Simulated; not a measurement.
Starting geometry of a relaxation of a model of amorphous Si24O49Zn, as a machine-learned potential (CHGNet) left it. It is a model cell: composition and starting density were chosen by hand, and all elements were melted together.

```yaml
crystal:
  lattice:
    - [10.36299, 0.00000, 0.00000]
    - [0.00000, 10.36299, 0.00000]
    - [0.00000, 0.00000, 10.36299]
  atoms:
    - { symbol: Si, position: [0.71096, 0.91294, 0.87797] }
    - { symbol: Si, position: [0.39258, 0.89199, 0.31076] }
    - { symbol: Si, position: [0.18012, 0.68536, 0.96383] }
    - { symbol: Si, position: [0.67550, 0.57363, 0.59852] }
    - { symbol: Si, position: [0.75797, 0.14983, 0.02323] }
    - { symbol: Si, position: [0.28791, 0.07432, 0.69289] }
    - { symbol: Si, position: [0.36288, 0.34528, 0.36864] }
    - { symbol: Si, position: [0.15204, 0.85608, 0.81316] }
    - { symbol: Si, position: [0.87271, 0.77708, 0.25900] }
    - { symbol: Si, position: [0.05995, 0.46974, 0.10656] }
    - { symbol: Si, position: [0.11522, 0.20410, 0.46484] }
    - { symbol: Si, position: [0.80968, 0.80274, 0.47880] }
    - { symbol: Si, position: [0.04142, 0.18762, 0.06924] }
    - { symbol: Si, position: [0.45799, 0.61502, 0.37886] }
    - { symbol: Si, position: [0.77462, 0.52160, 0.11501] }
    - { symbol: Si, position: [0.10191, 0.98425, 0.25993] }
    - { symbol: Si, position: [0.93158, 0.96070, 0.68120] }
    - { symbol: Si, position: [0.43131, 0.70921, 0.10846] }
    - { symbol: Si, position: [0.93181, 0.21899, 0.80586] }
    - { symbol: Si, position: [0.60708, 0.30497, 0.21795] }
    - { symbol: Si, position: [0.62098, 0.62949, 0.89163] }
    - { symbol: Si, position: [0.94008, 0.41616, 0.59588] }
    - { symbol: Si, position: [0.51304, 0.04278, 0.68311] }
    - { symbol: Si, position: [0.54245, 0.14038, 0.43133] }
    - { symbol: O, position: [0.94482, 0.36119, 0.74370] }
    - { symbol: O, position: [0.78535, 0.46221, 0.57572] }
    - { symbol: O, position: [0.57210, 0.57037, 0.47890] }
    - { symbol: O, position: [0.46743, 0.02145, 0.35896] }
    - { symbol: O, position: [0.23679, 0.91407, 0.29981] }
    - { symbol: O, position: [0.06288, 0.08033, 0.38044] }
    - { symbol: O, position: [0.11120, 0.32059, 0.11564] }
    - { symbol: O, position: [0.44407, 0.25840, 0.47330] }
    - { symbol: O, position: [0.73779, 0.71911, 0.58714] }
    - { symbol: O, position: [0.24457, 0.72412, 0.81898] }
    - { symbol: O, position: [0.03785, 0.53463, 0.57571] }
    - { symbol: O, position: [0.48871, 0.61344, 0.22218] }
    - { symbol: O, position: [0.34915, 0.50033, 0.40202] }
    - { symbol: O, position: [0.84700, 0.92986, 0.80675] }
    - { symbol: O, position: [0.69101, 0.52312, 0.98227] }
    - { symbol: O, position: [0.64915, 0.20619, 0.33545] }
    - { symbol: O, position: [0.12482, 0.06913, 0.12960] }
    - { symbol: O, position: [0.60776, 0.57339, 0.74334] }
    - { symbol: O, position: [0.90578, 0.44707, 0.08002] }
    - { symbol: O, position: [0.08957, 0.55244, 0.23285] }
    - { symbol: O, position: [0.11332, 0.54450, 0.97565] }
    - { symbol: O, position: [0.19375, 0.15184, 0.59426] }
    - { symbol: O, position: [0.69355, 0.43812, 0.22319] }
    - { symbol: O, position: [0.59184, 0.95959, 0.78724] }
    - { symbol: O, position: [0.86148, 0.93294, 0.54485] }
    - { symbol: O, position: [0.05626, 0.86420, 0.68795] }
    - { symbol: O, position: [0.95196, 0.11537, 0.68861] }
    - { symbol: O, position: [0.79093, 0.20381, 0.87759] }
    - { symbol: O, position: [0.48883, 0.67130, 0.96711] }
    - { symbol: O, position: [0.21933, 0.99875, 0.81325] }
    - { symbol: O, position: [0.27720, 0.69644, 0.08618] }
    - { symbol: O, position: [0.41181, 0.76434, 0.40617] }
    - { symbol: O, position: [0.92306, 0.71355, 0.40172] }
    - { symbol: O, position: [0.45272, 0.85547, 0.16738] }
    - { symbol: O, position: [0.08256, 0.81472, 0.95284] }
    - { symbol: O, position: [0.60776, 0.09078, 0.56638] }
    - { symbol: O, position: [0.88879, 0.16453, 0.11198] }
    - { symbol: O, position: [0.04389, 0.18978, 0.91200] }
    - { symbol: O, position: [0.41661, 0.15610, 0.74770] }
    - { symbol: O, position: [0.70642, 0.75945, 0.89800] }
    - { symbol: O, position: [0.74706, 0.84323, 0.33710] }
    - { symbol: O, position: [0.81792, 0.66891, 0.16075] }
    - { symbol: O, position: [0.99104, 0.29682, 0.49855] }
    - { symbol: O, position: [0.21719, 0.28600, 0.37415] }
    - { symbol: O, position: [0.38503, 0.96501, 0.62258] }
    - { symbol: O, position: [0.63746, 0.23158, 0.08219] }
    - { symbol: O, position: [0.71371, 0.99790, 0.01092] }
    - { symbol: O, position: [0.98572, 0.88024, 0.22357] }
    - { symbol: O, position: [0.44983, 0.33073, 0.23430] }
    - { symbol: Zn, position: [0.06733, 0.57331, 0.40550] }
```

These are PBE, scalar-relativistic without spin-orbit coupling (plane waves to 420 eV, PAW) values and carry that method's errors. Sampling: the zone centre alone; Fermi-Dirac width 0.02 eV; no spin polarisation. The cell may change its shape at fixed volume.

Bonds are counted up to Si-Si 2.60 Å, Si-O 1.90 Å, Si-Zn 2.56 Å, O-O 1.58 Å, O-Zn 2.26 Å, Zn-Zn 2.68 Å. Two cations that share two anions don't count as bonded, nor two that share one unless they lie closer than Si-Si 2.38 Å, Si-Zn 2.49 Å, Zn-Zn 2.61 Å.

Task: What does the relaxation do?

Result: The energy falls by 2 meV/atom in 8 steps, and the largest force component goes from 0.41 to 0.030 eV/Å. Self-consistency was reached. Stress components of up to 0.1 GPa stay. Mean coordination at one set of cut-offs (metal atoms count anions alone where O, N, F or Cl are present): Si 4.00 to 4.00, O 2.02 to 2.02, Zn 3.00 to 3.00.

Task: How do the atoms move (Å, apart from the cell's own change and a common shift)?

Result: 
| atom | dx | dy | dz |
|---|---|---|---|
| O55 | 0.02 | -0.12 | -0.06 |
| O34 | -0.08 | -0.09 | -0.04 |
| O45 | -0.12 | 0.00 | 0.03 |
| O44 | -0.02 | 0.11 | 0.03 |
| O43 | -0.02 | -0.04 | 0.11 |
| Si18 | -0.01 | -0.08 | -0.05 |
| O31 | 0.00 | 0.03 | 0.09 |
| Zn74 | 0.02 | -0.07 | 0.04 |
| O53 | 0.01 | -0.07 | -0.05 |
| O58 | -0.04 | -0.05 | -0.06 |
| O60 | -0.05 | -0.07 | -0.01 |
| O42 | 0.08 | -0.01 | -0.03 |
| O26 | 0.06 | 0.04 | -0.05 |
| Si10 | -0.04 | 0.03 | 0.06 |
| O28 | -0.05 | 0.02 | -0.06 |
| O33 | -0.03 | 0.06 | -0.04 |
| O62 | 0.01 | 0.06 | 0.02 |
| O36 | -0.01 | -0.06 | -0.03 |
| Si19 | 0.00 | 0.05 | 0.03 |
| O25 | -0.01 | 0.06 | 0.03 |
| Si3 | -0.04 | -0.04 | -0.02 |
| O35 | 0.02 | 0.04 | 0.04 |
| O65 | 0.02 | 0.05 | -0.02 |
| O69 | -0.02 | -0.03 | -0.05 |
| Si4 | 0.03 | 0.02 | -0.04 |
| O27 | 0.03 | -0.02 | -0.05 |
| O52 | 0.03 | 0.05 | 0.02 |
| O29 | -0.01 | -0.04 | -0.04 |
| O54 | 0.03 | -0.04 | -0.03 |
| Si2 | -0.01 | -0.01 | -0.05 |
| Si23 | -0.03 | -0.04 | -0.01 |
| Si5 | 0.04 | 0.03 | 0.01 |
| O49 | 0.00 | 0.05 | -0.01 |
| Si22 | 0.03 | 0.04 | 0.02 |
| O59 | 0.04 | 0.03 | 0.01 |
| O71 | 0.04 | 0.03 | -0.01 |
| O39 | 0.04 | -0.03 | -0.01 |
| O64 | -0.01 | 0.00 | 0.04 |
| O51 | 0.01 | 0.03 | 0.03 |
| O70 | 0.03 | 0.01 | 0.03 |
| O68 | 0.00 | 0.03 | 0.03 |
| O40 | -0.02 | -0.01 | 0.04 |
| Si21 | 0.03 | -0.02 | -0.01 |
| O56 | 0.03 | 0.01 | -0.03 |
| O73 | 0.01 | 0.00 | 0.04 |
| O67 | 0.03 | 0.03 | 0.00 |
| O61 | 0.03 | 0.02 | 0.01 |
| O50 | -0.04 | 0.01 | 0.01 |
| Si17 | -0.03 | 0.03 | 0.01 |
| Si13 | 0.01 | 0.03 | 0.03 |
| Si20 | 0.00 | 0.01 | 0.04 |
| Si12 | 0.01 | 0.03 | -0.02 |
| O47 | -0.01 | 0.02 | 0.03 |
| Si8 | -0.01 | -0.03 | -0.01 |
| Si15 | -0.02 | -0.01 | 0.03 |
| O63 | -0.02 | -0.03 | 0.01 |
| Si16 | 0.01 | -0.02 | -0.03 |
| O30 | 0.03 | 0.00 | -0.01 |
| O66 | -0.02 | 0.02 | -0.01 |
| Si6 | 0.00 | -0.03 | -0.01 |
| O37 | 0.00 | 0.03 | 0.01 |
| Si14 | 0.01 | -0.01 | -0.02 |
| O32 | -0.01 | -0.01 | 0.03 |
| Si24 | -0.02 | -0.02 | -0.01 |
| O38 | -0.02 | 0.00 | -0.01 |
| Si7 | 0.00 | 0.00 | 0.03 |
| O72 | 0.01 | -0.02 | -0.02 |
| Si11 | 0.02 | 0.01 | 0.01 |
| Si9 | 0.01 | 0.02 | 0.01 |
| O48 | -0.01 | -0.02 | 0.00 |
| O57 | 0.00 | 0.02 | 0.01 |
| O46 | -0.01 | 0.00 | 0.01 |
| Si1 | 0.00 | 0.00 | -0.01 |
| O41 | 0.00 | 0.00 | -0.01 |
